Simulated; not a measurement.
OH on the 1x1 (0001) surface of hcp Ru, one in a 1x1 cell, energies for each (6.4 Å²). Energies are against H2O(g) − ½ H2(g), without zero-point or thermal terms; each row is named by its start.

Computed with PBE (plane waves to 420 eV, PAW).

### Question
Which site binds most strongly?
(A) bridge Ru-Ru (span 2.7 Å)
(B) top Ru

### Answer
B, top Ru. Adsorption energies: top Ru 0.07 eV; bridge Ru-Ru (span 2.7 Å) 0.17 eV.
